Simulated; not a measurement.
Step 3 of the relaxation of Ge on the Al site (broken-bond start) in corundum, charge 0: positions (Å) and forces (eV/Å). Level of theory: PBE, PAW (plane waves to 420 eV). 2×2×2 Γ-centred k-points, spin-polarised from a moment of 1 μB. The relaxation began from the geometry relaxed at the charge before, with small random moves. Other starts of this defect can end lower.

```
120
Lattice="9.6175 0.0000 0.0000 -4.8088 8.3290 0.0000 0.0000 0.0000 13.1251" Properties=species:S:1:pos:R:3:forces:R:3 pbc="T T T"
Ge     0.0055    -0.0059     1.8613    0.0467   -0.0075   -0.3640
Al    -0.0025    -0.0077     4.6343    0.1709   -0.0278   -0.4429
Al     0.0057    -0.0035     8.4841   -0.0600   -0.1090    0.1662
Al     0.0080    -0.0006    11.1601   -0.1498   -0.1245    0.5099
Al    -0.0102     2.8159     0.1962    0.0766   -0.2626    0.4240
Al    -0.0004     2.7869     4.1565    0.0489   -0.1152   -0.4655
Al     0.0032     2.7673     6.8220   -0.0206   -0.0067   -0.3132
Al     0.0178     2.7734    10.6551   -0.1304   -0.0656    0.4100
Al     2.4471     1.4048     2.4394   -0.3105   -0.0800   -0.0772
Al     2.4052     1.3810     6.3231    0.0784   -0.1101   -0.3889
Al     2.4078     1.3837     8.9933    0.0726   -0.0515    0.0033
Al     2.4237     1.4066    12.8446   -0.2444   -0.1309    0.4069
O     -0.7959     1.3001     3.3517   -0.0026    0.0119    0.1164
O     -1.6619     2.8808     9.8364    0.0331    0.0312   -0.1335
O     -0.7358     1.4903    12.0310    0.0895    0.0987   -0.2150
O     -1.4746     2.7776     5.4794    0.0086    0.0542    0.2172
O      1.5422     0.0302     3.3493   -0.0772   -0.0506    0.1152
O      0.7413     1.2632     9.8360    0.0442    0.0846   -0.1541
O      0.7370     1.4958     5.4767   -0.0220    0.0916    0.2744
O     -0.7354     4.0493    12.0173    0.0214    0.0056   -0.2484
O      1.6755     0.1090     7.6552   -0.0589    0.0015    0.1033
O      1.0155     1.5179     1.0478   -0.0499   -0.0568   -0.0319
O      1.4792     2.7887    11.9953    0.0381    0.0290   -0.2747
O      0.7378     4.0456     5.4681   -0.0152   -0.0010    0.2003
O      3.1326     0.1055     1.0911    0.1159    0.0206   -0.0919
O      1.6740     2.6551     7.6521   -0.0391    0.0235    0.0944
O      3.3371    -0.0066     9.8379   -0.0086    0.0092   -0.1105
O      1.6641     2.8847     3.2782    0.0546    0.0881    0.2004
O      3.8796     1.3803     7.6543   -0.0012    0.0457    0.0675
O      3.1671     2.6735     1.0939    0.1310    0.0481   -0.1237
Al    -2.3947     4.1508     1.9412    0.0810    0.1313   -0.1273
Al    -2.4088     4.1569     4.6299    0.0649    0.0756   -0.3089
Al    -2.3987     4.1597     8.4881   -0.0329   -0.0409    0.0271
Al    -2.4002     4.1533    11.1514    0.0200   -0.0315    0.3714
Al    -2.3569     6.9195     0.1974   -0.1972    0.0698    0.4428
Al    -2.3809     6.9224     4.1592   -0.1049    0.1789   -0.4616
Al    -2.4039     6.9330     6.8221    0.1011    0.0702   -0.3051
Al    -2.4032     6.9263    10.6599   -0.0835    0.0177    0.3262
Al     0.0064     5.5483     2.4270   -0.0793   -0.0660   -0.1012
Al     0.0062     5.5427     6.3208   -0.0299    0.0657   -0.2728
Al     0.0027     5.5449     8.9858    0.0354    0.0956    0.0167
Al     0.0061     5.5460    12.8613   -0.0242   -0.0284    0.3237
O     -3.1331     5.4385     3.2804    0.1031   -0.1618    0.1838
O     -4.0730     7.0478     9.8376    0.0398   -0.0164   -0.1752
O     -3.1211     5.6479    11.9972    0.0006   -0.0389   -0.2372
O     -3.8623     6.9340     5.4800   -0.0462   -0.0250    0.2180
O     -0.9266     4.1595     3.2763   -0.0365    0.0066    0.1124
O     -1.6612     5.4292     9.8266    0.0234    0.0031   -0.1035
O     -1.6580     5.6563     5.4661   -0.0154   -0.0345    0.2020
O     -3.1393     8.2107    12.0318    0.0648    0.0037   -0.2146
O     -0.7312     4.2728     7.6510    0.0113   -0.0389    0.0685
O     -1.4578     5.5311     1.0766    0.0257   -0.0130   -0.0432
O     -0.9211     6.9340    12.0166   -0.0367    0.0063   -0.2009
O     -1.6501     8.2082     5.4814    0.0345   -0.0178    0.2189
O      0.7488     4.2861     1.0754   -0.0107    0.0377   -0.0675
O     -0.7308     6.8191     7.6517   -0.0325   -0.0241    0.0693
O      0.9399     4.1663     9.8251   -0.0296   -0.0506   -0.0897
O     -0.7290     7.0456     3.2782    0.0384   -0.0202    0.0836
O      1.4763     5.5461     7.6488   -0.0062   -0.0040    0.0677
O      0.7217     6.8152     1.0787    0.0159    0.0204   -0.0627
Al     4.8072    -0.0091     1.9342   -0.0146   -0.0815   -0.0359
Al     4.8221    -0.0067     4.6260   -0.1445   -0.0104   -0.2586
Al     4.8116    -0.0082     8.4877    0.0375    0.0156    0.0319
Al     4.8027    -0.0039    11.1545    0.1572   -0.0253    0.2997
Al     4.8081     2.7693     0.2382    0.0864    0.0222    0.1855
Al     4.8133     2.7676     4.1433   -0.0856    0.0176   -0.2296
Al     4.8118     2.7706     6.8183   -0.0018   -0.0243   -0.2423
Al     4.8099     2.7716    10.6675    0.1072   -0.0410    0.3087
Al     7.1755     1.3980     2.4463    0.2468   -0.1527   -0.2133
Al     7.2207     1.3817     6.3165   -0.0717    0.0085   -0.2344
Al     7.2161     1.3841     8.9874   -0.0345   -0.0791    0.1294
Al     7.1881     1.3879    12.8524    0.1928   -0.2232    0.2729
O      4.0934     1.2693     3.2844    0.0713    0.0405    0.0845
O      3.1454     2.8863     9.8300   -0.0319   -0.0161   -0.1001
O      4.0791     1.4951    12.0141   -0.0002    0.0469   -0.1394
O      3.3393     2.7618     5.4665    0.0092    0.0003    0.2082
O      6.2846    -0.0163     3.2746   -0.0698   -0.0270    0.2379
O      5.5472     1.2688     9.8314   -0.0339    0.0256   -0.1053
O      5.5554     1.4959     5.4670    0.0153    0.0240    0.1487
O      4.0749     4.0424    12.0146    0.0033   -0.0489   -0.1321
O      6.4792     0.1079     7.6528    0.0148    0.0011    0.0361
O      5.7161     1.3927     1.0915   -0.0906    0.0799   -0.0443
O      6.2855     2.7721    12.0166   -0.1001    0.0624   -0.1873
O      5.5407     4.0480     5.4683    0.0242   -0.0153    0.1699
O      7.7967     0.1069     1.0507    0.0501   -0.0060    0.0314
O      6.4819     2.6574     7.6530   -0.0007    0.0096    0.0545
O      8.1495    -0.0038     9.8388    0.0142    0.0568   -0.2096
O      6.4713     2.8977     3.2873   -0.0273   -0.0593    0.0701
O      8.6850     1.3804     7.6538    0.0575    0.0158    0.0572
O      7.9582     2.6432     1.0884   -0.0807    0.1160    0.0262
Al     2.4109     4.1648     1.9388   -0.1204   -0.0521   -0.0366
Al     2.4060     4.1515     4.6334    0.0390   -0.0270   -0.3923
Al     2.4056     4.1571     8.4856    0.0567    0.0850    0.0295
Al     2.4140     4.1612    11.1518   -0.0027    0.0743    0.3349
Al     2.3722     6.9022     0.2038    0.2640    0.1964    0.2975
Al     2.3958     6.9200     4.1506    0.0920   -0.0076   -0.4025
Al     2.4109     6.9384     6.8147   -0.0275   -0.0803   -0.1775
Al     2.4005     6.9394    10.6615    0.1217    0.1210    0.3572
Al     4.8182     5.4993     2.4368    0.0620    0.2680   -0.0693
Al     4.8147     5.5509     6.3203   -0.0671   -0.0391   -0.3011
Al     4.8118     5.5434     8.9904   -0.0125    0.0586    0.0846
Al     4.8246     5.5242    12.8484    0.0347    0.2203    0.2916
O      1.6678     5.4265     3.2775    0.0421    0.0751    0.1269
O      0.7357     7.0465     9.8281   -0.0572   -0.0409   -0.1244
O      1.6742     5.6562    12.0160   -0.0553   -0.0363   -0.1651
O      0.9328     6.9284     5.4668    0.0551   -0.0070    0.1436
O      3.8736     4.1402     3.2823    0.0380   -0.0257    0.1157
O      3.1465     5.4384     9.8394   -0.0105   -0.0843   -0.1602
O      3.1408     5.6462     5.4796   -0.0518    0.0298    0.1997
O      1.6547     8.2042    12.0004   -0.0976   -0.0037   -0.2360
O      4.0756     4.2722     7.6553    0.0110   -0.0171    0.0528
O      3.3517     5.5565     1.0940   -0.1158   -0.0939   -0.0846
O      3.8860     6.9374    12.0307   -0.0450   -0.0237   -0.1629
O      3.1368     8.2010     5.4773    0.0003    0.0148    0.1920
O      5.5547     4.2382     1.0927   -0.0426   -0.0988   -0.0755
O      4.0787     6.8201     7.6542    0.0023    0.0269    0.0463
O      5.7468     4.1568     9.8328   -0.0214   -0.0016   -0.1260
O      4.0849     6.9731     3.3496   -0.1218    0.0526    0.1510
O      6.2835     5.5436     7.6534    0.0215   -0.0008    0.0701
O      5.6278     6.6829     1.0508   -0.0254    0.0704   -0.0335
```

The cell's energy here lies 0.100 eV above the relaxed end, reached after 6 steps.
